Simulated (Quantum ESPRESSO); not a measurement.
## Quantum ESPRESSO run on TiSn2O4 (P4_2/mbc, 28 atoms in the cell): self-consistent single point

Method of the run: PBEsol, PseudoDojo standard norm-conserving (PBESOL) pseudopotentials (plane waves; Quantum ESPRESSO 7.5).

This input was run:

```fortran
&control
  calculation = 'scf'
  outdir = './tmp'
  pseudo_dir = './'
  tprnfor = .true.
  tstress = .true.
/
&system
  ibrav = 6
  celldm(1) = 16.5271081592
  celldm(3) = 0.694944149565
  nat = 28
  ntyp = 3
  ecutwfc = 85
  occupations = 'fixed'
  nbnd = 132
/
&electrons
  conv_thr = 1.0e-11
/
ATOMIC_SPECIES
Ti    47.8670  Ti.upf
Sn   118.7100  Sn.upf
O     15.9990  O.upf
ATOMIC_POSITIONS crystal
Ti    0.0000000000    0.5000000000    0.2500000000
Ti    0.0000000000    0.5000000000    0.7500000000
Ti    0.5000000000    0.0000000000    0.7500000000
Ti    0.5000000000    0.0000000000    0.2500000000
Sn    0.3525300000    0.3372400000    0.5000000000
Sn    0.6474700000    0.6627600000    0.5000000000
Sn    0.6627600000    0.3525300000    0.0000000000
Sn    0.3372400000    0.6474700000    0.0000000000
Sn    0.8525300000    0.1627600000    0.5000000000
Sn    0.1474700000    0.8372400000    0.5000000000
Sn    0.1627600000    0.1474700000    0.0000000000
Sn    0.8372400000    0.8525300000    0.0000000000
O     0.4023000000    0.8802300000    0.5000000000
O     0.5977000000    0.1197700000    0.5000000000
O     0.1197700000    0.4023000000    0.0000000000
O     0.8802300000    0.5977000000    0.0000000000
O     0.9023000000    0.6197700000    0.5000000000
O     0.0977000000    0.3802300000    0.5000000000
O     0.6197700000    0.0977000000    0.0000000000
O     0.3802300000    0.9023000000    0.0000000000
O     0.1635700000    0.6635700000    0.7500000000
O     0.8364300000    0.3364300000    0.2500000000
O     0.3364300000    0.1635700000    0.2500000000
O     0.6635700000    0.8364300000    0.7500000000
O     0.8364300000    0.3364300000    0.7500000000
O     0.1635700000    0.6635700000    0.2500000000
O     0.6635700000    0.8364300000    0.2500000000
O     0.3364300000    0.1635700000    0.7500000000
K_POINTS automatic
2 2 4  1 1 1
```

Log, with long lists cut:

```
     G-vector sticks info
     --------------------
     sticks:   dense  smooth     PW     G-vecs:    dense   smooth      PW
     Sum        7393    7393   1941               332163   332163   45023

     bravais-lattice index     =            6
     lattice parameter (alat)  =      16.5271  a.u.
     unit-cell volume          =    3137.1878 (a.u.)^3
     number of atoms/cell      =           28
     number of atomic types    =            3
     number of electrons       =       256.00
     number of Kohn-Sham states=          132
     kinetic-energy cutoff     =      85.0000  Ry
     charge density cutoff     =     340.0000  Ry
     scf convergence threshold =      1.0E-11
     mixing beta               =       0.7000
     number of iterations used =            8  plain     mixing
     Exchange-correlation= PBESOL
                           (   1   4  10   8   0   0   0)

     crystal axes: (cart. coord. in units of alat)
               a(1) = (   1.000000   0.000000   0.000000 )
               a(2) = (   0.000000   1.000000   0.000000 )
               a(3) = (   0.000000   0.000000   0.694944 )

     reciprocal axes: (cart. coord. in units 2 pi/alat)
               b(1) = (  1.000000  0.000000  0.000000 )
               b(2) = (  0.000000  1.000000  0.000000 )
               b(3) = (  0.000000  0.000000  1.438965 )

     ./Ti.upf
     Pseudo is Norm-conserving + core correction, Zval = 12.0
     Using radial grid of 1586 points,  6 beta functions with:

     ./Sn.upf
     Pseudo is Norm-conserving + core correction, Zval = 14.0
     Using radial grid of 1630 points,  8 beta functions with:

     ./O.upf
     Pseudo is Norm-conserving + core correction, Zval =  6.0
     Using radial grid of  936 points,  5 beta functions with:

     atomic species   valence    mass     pseudopotential
     Ti               12.00    47.86700     Ti( 1.00)
     Sn               14.00   118.71000     Sn( 1.00)
   [... lines left out ...]
         2        Ti     tau(   2) = (   0.0000000   0.5000000   0.5212081  )
         3        Ti     tau(   3) = (   0.5000000   0.0000000   0.5212081  )
         4        Ti     tau(   4) = (   0.5000000   0.0000000   0.1737360  )
         5        Sn     tau(   5) = (   0.3525300   0.3372400   0.3474721  )
         6        Sn     tau(   6) = (   0.6474700   0.6627600   0.3474721  )
   [... 17 lines left out ...]
        24        O      tau(  24) = (   0.6635700   0.8364300   0.5212081  )
        25        O      tau(  25) = (   0.8364300   0.3364300   0.5212081  )
        26        O      tau(  26) = (   0.1635700   0.6635700   0.1737360  )
        27        O      tau(  27) = (   0.6635700   0.8364300   0.1737360  )
        28        O      tau(  28) = (   0.3364300   0.1635700   0.5212081  )

     number of k points=     2
                       cart. coord. in units 2pi/alat
        k(    1) = (   0.2500000   0.2500000   0.1798706), wk =   1.0000000
        k(    2) = (   0.2500000   0.2500000   0.5396117), wk =   1.0000000

     Dense  grid:   332163 G-vectors     FFT dimensions: ( 100, 100,  72)

     Initial potential from superposition of free atoms

     starting charge     255.9828, renormalised to     256.0000
     Self-consistent Calculation

     iteration #  1     ecut=    85.00 Ry     beta= 0.70
     Davidson diagonalization with overlap
     ethr =  1.00E-02,  avg # of iterations =  2.0

     total energy              =   -2256.65898348 Ry
     estimated scf accuracy    <       9.80384429 Ry

     iteration #  2     ecut=    85.00 Ry     beta= 0.70
     Davidson diagonalization with overlap
     ethr =  3.83E-03,  avg # of iterations =  9.0

     total energy              =   -2244.41440612 Ry
     estimated scf accuracy    <     120.15782200 Ry

     iteration #  3     ecut=    85.00 Ry     beta= 0.70
     Davidson diagonalization with overlap
     ethr =  3.83E-03,  avg # of iterations =  7.5

     total energy              =   -2261.46614213 Ry
     estimated scf accuracy    <       7.05408224 Ry

   [... 20 blocks of this kind left out ...]

     iteration # 24     ecut=    85.00 Ry     beta= 0.70
     Davidson diagonalization with overlap
     ethr =  8.40E-13,  avg # of iterations =  7.0

     total energy              =   -2262.08354552 Ry
     estimated scf accuracy    <          2.2E-11 Ry

     iteration # 25     ecut=    85.00 Ry     beta= 0.70
     Davidson diagonalization with overlap
     ethr =  1.00E-13,  avg # of iterations =  5.5
     End of self-consistent calculation

          k = 0.2500 0.2500 0.1799 ( 41484 PWs)   bands (ev):

   -50.0791 -50.0791 -50.0533 -50.0533 -26.6028 -26.6028 -26.4426 -26.4426
   -26.3760 -26.3760 -26.3710 -26.3710 -26.3468 -26.3468 -26.3078 -26.3078
   -13.3295 -13.3235 -13.3108 -13.3102 -13.2210 -13.2157 -13.2114 -13.2063
   -13.1124 -13.1058 -13.1041 -13.0926 -13.0558 -13.0507 -13.0501 -13.0458
   -13.0310 -13.0281 -13.0274 -13.0263 -12.9997 -12.9936 -12.9919 -12.9908
   -12.9848 -12.9847 -12.9842 -12.9838 -12.9741 -12.9726 -12.9718 -12.9714
   -12.9603 -12.9567 -12.9559 -12.9488 -12.9444 -12.9370 -12.9362 -12.9325
   -10.8181 -10.6063 -10.2190 -10.2046 -10.0160  -9.9218  -9.8828  -9.7505
    -9.7174  -9.7002  -9.5232  -9.5076  -9.4690  -9.4559  -9.2577  -9.2545
    -0.3389   0.0047   0.0941   0.4152   0.7628   1.0650   1.2524   1.4982
     2.4790   2.5742   2.6719   2.8090   2.8811   2.9341   3.0148   3.0719
     3.1387   3.2504   3.3710   3.3770   3.4310   3.4563   3.4835   3.5343
     3.6041   3.7338   3.7365   3.9317   4.0761   4.1741   4.2717   4.2955
     4.4952   4.5045   4.5637   4.6871   4.7287   4.9523   5.0047   5.1578
     5.2055   5.2971   5.3557   5.3771   5.4790   5.5299   5.5711   5.5880
     5.6822   5.9661   6.2251   6.2293   6.5546   6.9637   7.0782   7.2816
     8.7362   8.7844   9.0630   9.1101

          k = 0.2500 0.2500 0.5396 ( 41536 PWs)   bands (ev):

   -50.0715 -50.0715 -50.0609 -50.0609 -26.5179 -26.5179 -26.4233 -26.4233
   -26.3958 -26.3958 -26.3957 -26.3957 -26.3639 -26.3639 -26.3539 -26.3539
   -13.2942 -13.2874 -13.2770 -13.2762 -13.2470 -13.2411 -13.2349 -13.2327
   -13.1016 -13.0943 -13.0942 -13.0848 -13.0768 -13.0690 -13.0675 -13.0654
   -13.0251 -13.0240 -13.0238 -13.0233 -13.0136 -13.0125 -13.0117 -13.0110
   -12.9800 -12.9799 -12.9798 -12.9792 -12.9759 -12.9746 -12.9740 -12.9739
   -12.9570 -12.9549 -12.9546 -12.9522 -12.9410 -12.9384 -12.9380 -12.9360
   -10.5539 -10.3741 -10.1447 -10.0766 -10.0315 -10.0070  -9.9600  -9.8883
    -9.7807  -9.6178  -9.6071  -9.5507  -9.5264  -9.4644  -9.4026  -9.3878
     0.1162   0.4686   0.5318   0.7424   0.7646   0.9128   1.0762   1.1871
   [... lines left out ...]
     highest occupied, lowest unoccupied level (ev):     7.2816    8.7362
!    total energy              =   -2262.08354552 Ry
   [... lines left out ...]

     convergence has been achieved in  25 iterations

     Forces acting on atoms (cartesian axes, Ry/au):

     atom    1 type  1   force =     0.00000000    0.00000000   -0.00000000
     atom    2 type  1   force =     0.00000000    0.00000000   -0.00000000
     atom    3 type  1   force =     0.00000000    0.00000000    0.00000000
     atom    4 type  1   force =     0.00000000    0.00000000    0.00000000
     atom    5 type  2   force =    -0.01619586   -0.02837476    0.00000000
     atom    6 type  2   force =     0.01619586    0.02837476    0.00000000
   [... 17 lines left out ...]
     atom   24 type  3   force =    -0.01074893    0.01074893   -0.00000000
     atom   25 type  3   force =     0.01074893    0.01074893    0.00000000
     atom   26 type  3   force =    -0.01074893   -0.01074893   -0.00000000
     atom   27 type  3   force =    -0.01074893    0.01074893   -0.00000000
     atom   28 type  3   force =     0.01074893   -0.01074893    0.00000000

     Total force =     0.130746     Total SCF correction =     0.000004

          total   stress  (Ry/bohr**3)                   (kbar)     P=      -93.30
  -0.00063400   0.00000000   0.00000000          -93.26        0.00        0.00
   0.00000000  -0.00063400   0.00000000            0.00      -93.26        0.00
   0.00000000   0.00000000  -0.00063479            0.00        0.00      -93.38

   JOB DONE.
```

The run converged in 25 iterations.

The starting cell comes from a database of computed structures (which also holds hypothetical and non-ambient phases and stackings), without a prior relaxation at this level. Its lattice was rescaled by a random factor within 2.5 % of one. With a pressure of about -9 GPa the cell is away from its equilibrium volume at this level. The shifted mesh does not hold Γ, so a gap read on it misses any band edge there.

Cost on one core of a shared machine: roughly 10 min.
